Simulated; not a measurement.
## NaF, response to strain

The parent structure is NaF in the rock salt structure (space group Fm-3m, No. 225).

```yaml
crystal:
  lattice:
    - [0.00000, 2.35059, 2.35059]
    - [2.35059, 0.00000, 2.35059]
    - [2.35059, 2.35059, 0.00000]
  atoms:
    - { symbol: Na, position: [0.00000, 0.00000, 0.00000] }
    - { symbol: F, position: [0.50000, 0.50000, 0.50000] }
```

Cartesian axes are those of the cell as printed.

Strains are applied to the cell and any free atomic positions relax; under biaxial strain the out-of-plane vector relaxes too.

All numbers come from PBE, spin-orbit coupling left out.

Notes on the quantities. pressure: mean of the normal stresses, compression positive.

```tsv
change	band gap	ratio −ε⊥/ε∥	shortest interatomic distance	pressure
base	6.09 eV	–	235.1 pm	0.00 GPa
biaxial strain −3.00 %, plane normal [001], relaxed out of plane	6.32 eV	0.53	228.0 pm	2.51 GPa
biaxial strain −2.50 %, plane normal [001], relaxed out of plane	6.28 eV	0.52	229.2 pm	2.01 GPa
biaxial strain −2.00 %, plane normal [001], relaxed out of plane	___	0.52	___	___
biaxial strain −1.00 %, plane normal [001], relaxed out of plane	6.16 eV	0.50	232.7 pm	0.73 GPa
biaxial strain −0.50 %, plane normal [001], relaxed out of plane	6.13 eV	–	233.9 pm	0.35 GPa
biaxial strain +0.50 %, plane normal [001], relaxed out of plane	6.05 eV	–	234.5 pm	-0.32 GPa
biaxial strain +1.00 %, plane normal [001], relaxed out of plane	6.01 eV	0.48	233.9 pm	-0.63 GPa
biaxial strain +2.00 %, plane normal [001], relaxed out of plane	5.93 eV	0.47	232.8 pm	-1.17 GPa
biaxial strain +2.50 %, plane normal [001], relaxed out of plane	5.89 eV	0.47	232.3 pm	-1.42 GPa
```

Fill in the withheld entries from the trend.


- biaxial strain −2.00 %, plane normal [001], relaxed out of plane, band gap: 6.24 eV
- biaxial strain −2.00 %, plane normal [001], relaxed out of plane, shortest interatomic distance: 230.4 pm
- biaxial strain −2.00 %, plane normal [001], relaxed out of plane, pressure: 1.55 GPa

Whether these cells are dynamically stable was not tested.
